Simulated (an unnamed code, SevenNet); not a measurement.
For ZrAu2 (I4/mmm, No. 139; cell taken from a computed entry), the machine-learned potential SevenNet-0 (trained on PBE and PBE+U data) gives:

- lattice parameter a: 3.615 Å
- c axis length: 8.838 Å

Question: What does PBE-D3(BJ) (PAW; the unnamed code) give for the same quantities?

Answer: 
- lattice constant a: 3.547 Å (decreases by 1.9 %)
- lattice parameter c: 8.771 Å (falls by 0.8 %)

Changes are worked out from the printed values.

Unless a cell is named, each level is at its own relaxed cell (SevenNet-0 19.25, PBE-D3(BJ) 18.39 Å³/atom).

Levels without +SOC leave out spin–orbit coupling, which shifts energies and cells of such heavy elements.

Caveats: the relaxation could not lower the start's symmetry, so the cell can be a saddle point above a distorted one (SevenNet-0, PBE-D3(BJ)). The unnamed code's density-functional and Hartree–Fock values are scalar-relativistic unless marked +SOC, with PAW data made under PBE.
